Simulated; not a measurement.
Band offset of AlP/GaAs (10-10) on AlP by the potential line-up, from a (10-10) superlattice of 4 layers of AlP and 4 of GaAs (both in the wurtzite type), in-plane lattice that of AlP; the cell holds Al8P8Ga8As8 (AlP and GaAs held in this type, which need not be the stable form). Offsets are the edge of GaAs less that of AlP.

Values marked by level come from PBE (plane waves to 420 eV, PAW); HSE06 (plane waves to 420 eV, PAW). Geometries and values that name no level are of the first. No spin–orbit coupling; PBE gaps are too small against experiment. Its k-point mesh 8×5×1, Fermi–Dirac width 0.01 eV. HSE06 ran on meshes of its own (5×3×3); its edges and gaps are taken over the mesh and over extra points off it, mostly where PBE has its edges.

| quantity (eV) | AlP | GaAs |
|---|---|---|
| valence edge over the bulk's mean potential (HSE06) | 2.303 | 1.888 |
| conduction edge over the same (HSE06) | 4.983 | 2.702 |

In the superlattice the mean electrostatic potential energy in GaAs lies +1.560 eV against that in AlP (PBE).

Q: Work out the offsets and the type of alignment.

A: Valence: 1.888 − (2.303) + (+1.560) = +1.14 eV. Conduction: 2.702 − (4.983) + (+1.560) = -0.72 eV. The junction is type I (straddling).
